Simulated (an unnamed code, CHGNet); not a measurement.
For CuScO₂ (R-3m, No. 166), the machine-learned potential CHGNet-r²SCAN (trained on r²SCAN data) gives:

equilibrium lattice constant a: 3.207 Å
c axis length: 17.133 Å

Q: What does PBEsol (PAW; the unnamed code) give for the same quantities?

A: 
- lattice constant a: 3.202 Å (decreases by 0.2 %)
- lattice parameter c: 16.933 Å (drops by 1.2 %)

Changes are worked out from the printed values.

Unless a cell is named, each level is at its own relaxed cell (CHGNet-r²SCAN 12.72, PBEsol 12.53 Å³/atom).

The unnamed code's density-functional and Hartree–Fock values are scalar-relativistic unless marked +SOC, with PAW data made under PBE.
